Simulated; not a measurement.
# One base run on MgSnN2 (Pna2_1, 16 atoms in the cell) and variants with one or two settings moved

```
CELL_PARAMETERS angstrom
      5.94327     0.00000     0.00000
      0.00000     6.91611     0.00000
      0.00000     0.00000     5.50577
ATOMIC_POSITIONS crystal
  Mg 0.58325 0.87539 0.99279
  Mg 0.41675 0.12461 0.49279
  Mg 0.91675 0.37539 0.49279
  Mg 0.08325 0.62461 0.99279
  Sn 0.58356 0.37434 0.99581
  Sn 0.41644 0.62566 0.49581
  Sn 0.91644 0.87434 0.49581
  Sn 0.08356 0.12566 0.99581
  N  0.57880 0.37785 0.37524
  N  0.42120 0.62215 0.87524
  N  0.92120 0.87785 0.87524
  N  0.07880 0.12215 0.37524
  N  0.58496 0.87238 0.37716
  N  0.41504 0.12762 0.87716
  N  0.91504 0.37238 0.87716
  N  0.08496 0.62762 0.37716
```

Base run A: PBE0, PAW files made with PBE, self-consistent single point.

Its settings: basis.ecutwfc = 30.9 Ry; kpoints.mp_grid.grid = 2 2 2; hamiltonian.xc = pbe0; hamiltonian.pseudopotentials = {kind: paw} (the program's default PAW files); scf.occupations.method = fermi_dirac; scf.occupations.width = 0.0037 Ry.

The starting cell comes from a database of computed structures (which also holds hypothetical and non-ambient phases and stackings), without a prior relaxation at this level. Its lattice was rescaled by a random factor within 2.5 % of one. In the base run, with a pressure of about -4 GPa the cell is away from its equilibrium volume at this level. The program's pressure includes its estimate of the finite-basis (Pulay) stress.

ΔF is the free energy per atom less that of run A. A dash stands where there is no value to compare (another energy zero or no entropy term, no result, no spin, no clean gap, or a mesh too coarse for one). Total energies depend on the potentials, the functional and any Hubbard or dispersion term, so they are compared only between runs that share all of them.

```json
[
 {"run": "A", "change": "base", "ΔF (meV/atom)": "0.00", "pressure (GPa)": "-3.58", "largest force (eV/Å)": "0.315", "gap on the mesh (eV)": "2.909", "k-points": "8"},
 {"run": "B", "change": "hamiltonian.xc: pbe0 → pbe [PBE]", "ΔF (meV/atom)": "–", "pressure (GPa)": "1.64", "largest force (eV/Å)": "0.103", "gap on the mesh (eV)": "1.110", "k-points": "8"},
 {"run": "C", "change": "hamiltonian.xc: pbe0 → hse06 [HSE06]", "ΔF (meV/atom)": "–", "pressure (GPa)": "-3.50", "largest force (eV/Å)": "0.303", "gap on the mesh (eV)": "2.206", "k-points": "8"},
 {"run": "D", "change": "kpoints.mp_grid.grid: 2 2 2 → 1 1 1", "ΔF (meV/atom)": "9.1", "pressure (GPa)": "-4.43", "largest force (eV/Å)": "0.375", "gap on the mesh (eV)": "3.092", "k-points": "1"},
 {"run": "E", "change": "kpoints.mp_grid.grid: 2 2 2 → 3 3 3", "ΔF (meV/atom)": "-4.2", "pressure (GPa)": "-3.54", "largest force (eV/Å)": "0.296", "gap on the mesh (eV)": "2.854", "k-points": "8"},
 {"run": "F", "change": "scf.convergence.dr2_threshold: default (1e-07 eV) → 0.001 eV", "ΔF (meV/atom)": "0.00", "pressure (GPa)": "-3.58", "largest force (eV/Å)": "0.315", "gap on the mesh (eV)": "2.909", "k-points": "8"},
 {"run": "G", "change": "scf.mixing.preconditioner: default (the program chose none) → kerker; scf.mixing.q_tf: default → 1.5", "ΔF (meV/atom)": "0.00", "pressure (GPa)": "-3.58", "largest force (eV/Å)": "0.315", "gap on the mesh (eV)": "2.909", "k-points": "8"},
 {"run": "H", "change": "scf.self_checks: default → high", "ΔF (meV/atom)": "0.00", "pressure (GPa)": "-3.58", "largest force (eV/Å)": "0.315", "gap on the mesh (eV)": "2.909", "k-points": "8"}
]
```

Run B against A: The pressure goes from -3.58 to 1.64 GPa, the largest force goes from 0.315 to 0.103 eV/Å and the gap on the mesh goes from 2.909 to 1.110 eV.

Run H against A: The free energy is nearly the same (within 1 meV/atom), the pressure stays at -3.58 GPa, the largest force stays at 0.315 eV/Å and the gap on the mesh stays at 2.909 eV.

Keys are those of the program.
